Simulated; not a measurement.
# How the lattice parameter c of HfSeS (P3m1, No. 156, 3 atoms in the cell; start mp-1224282) moves with the method

No measured value is used here.

| level (code) | value (Å) |
|---|---|
| LDA | 5.849 |
| PBE | 6.970 |
| PBEsol | 6.087 |
| PBE-D3(BJ) | … |

Task: Some entries are withheld; supply them.

Result: 
- PBE-D3(BJ), value (Å): 5.935

Density-functional levels without +SOC have no spin–orbit coupling. PBE, PBE-D3(BJ): the relaxation could not lower the start's symmetry, so the cell can be a saddle point above a distorted one. The program's density-functional and Hartree–Fock values are scalar-relativistic unless marked +SOC, with PAW data made under PBE.

A start named mp-… is a Materials Project structure, which need not be a measured phase.
